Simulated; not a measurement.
rock-salt TaC (1 1 1) on cubic KTaO3 (1 1 1) (film strained to the substrate, started from cuts of the bulks and a machine-learned relaxation; slabs K6O18Ta5 and C12Ta12, which can lie off the formulas)

A periodic stack without vacuum, rock-salt TaC (1 1 1) on cubic KTaO3 (1 1 1) (film strained to the substrate, started from cuts of the bulks and a machine-learned relaxation; slabs K6O18Ta5 and C12Ta12, which can lie off the formulas): substrate slab K6O18Ta5, film C12Ta12, surface cells [[1, -1], [0, 1]] and [[1, 1], [-2, 1]], film strained by +3.8 and +3.8 %, outermost planes KO/KO and C/Ta as cut, which need not be the usual terminations and can put a slab off its formula.

The start was prepared with a machine-learned potential, and the result is one local minimum, with the in-plane cell held and forces under 0.04 eV/Å; the film can end far from its bulk form. Here one carbon has moved out of the film's outermost carbon plane and bonded to an oxygen of the oxide, a short C–O contact across the interface that comes on top of the contacts listed below.

Calculation: PBE (plane waves to 420 eV, PAW). No spin–orbit coupling; the runs are not spin-polarised; PBE gaps are too small against experiment. Its k-point mesh 5×5×1, Fermi–Dirac width 0.05 eV.

```
Property                                                                                    Value
--------------------------------------------------------------------------------  ---------------
interface area                                                                            28.1 Å²
period                                                                                    27.12 Å
heights between the nearest atoms of the two slabs at the two interfaces          1.10 and 1.03 Å
K–Ta contacts across the interfaces within 1.22 times the sum of covalent radii    7, mean 3.84 Å
O–Ta contacts across the interfaces within 1.22 times the sum of covalent radii    5, mean 2.11 Å
Ta–Ta contacts across the interfaces within 1.22 times the sum of covalent radii   2, mean 3.77 Å
C–K contacts across the interfaces within 1.22 times the sum of covalent radii     1, mean 3.29 Å
```

```
CELL_PARAMETERS angstrom
      5.68808    -0.00068    -0.20368
     -2.84408     4.92943     0.08129
     -1.10179    -2.15034    27.18298
ATOMIC_POSITIONS crystal
  K  0.55341 0.13790 0.05100
  O  0.57424 0.63989 0.03331
  O  0.06788 0.04142 0.02977
  O  0.06837 0.58181 0.00169
  K  0.26328 0.50894 0.12402
  Ta 0.89604 0.82782 0.08598
  O  0.26365 0.99942 0.12251
  O  0.77201 0.50481 0.12087
  O  0.77256 0.01504 0.12301
  K  0.97791 0.88255 0.21450
  Ta 0.61653 0.19793 0.17376
  O  0.97503 0.38263 0.20983
  O  0.47855 0.88439 0.20893
  O  0.47444 0.38322 0.20852
  K  0.68609 0.23966 0.30081
  Ta 0.33178 0.56310 0.26040
  O  0.69258 0.75664 0.29500
  O  0.19754 0.25752 0.29657
  O  0.19604 0.75645 0.29646
  K  0.38378 0.57518 0.39758
  Ta 0.03452 0.90644 0.34669
  O  0.38272 0.10490 0.38815
  O  0.88203 0.59368 0.37678
  O  0.91159 0.11320 0.38457
  K  0.91478 0.85578 0.53726
  Ta 0.72178 0.21181 0.43114
  O  0.89962 0.50674 0.47452
  O  0.61761 0.93646 0.47035
  O  0.49851 0.29733 0.57208
  C  0.20513 0.77913 0.64469
  C  0.89809 0.12354 0.64466
  C  0.52868 0.25174 0.61248
  C  0.60283 0.81008 0.73106
  C  0.27757 0.16093 0.73036
  C  0.93065 0.48790 0.73027
  C  0.99200 0.85982 0.82340
  C  0.66014 0.19574 0.82327
  C  0.32754 0.52826 0.82339
  C  0.38128 0.90444 0.92086
  C  0.06037 0.23969 0.91776
  C  0.71135 0.57672 0.91801
  Ta 0.94809 0.84494 0.68481
  Ta 0.57432 0.09767 0.68161
  Ta 0.20229 0.47233 0.68400
  Ta 0.31215 0.84876 0.78047
  Ta 0.96590 0.16984 0.78045
  Ta 0.62809 0.50701 0.77350
  Ta 0.68479 0.87187 0.87102
  Ta 0.34817 0.21845 0.87105
  Ta 0.02214 0.55087 0.86807
  Ta 0.05851 0.91231 0.95996
  Ta 0.76518 0.28114 0.95188
  Ta 0.39741 0.58792 0.96357
```
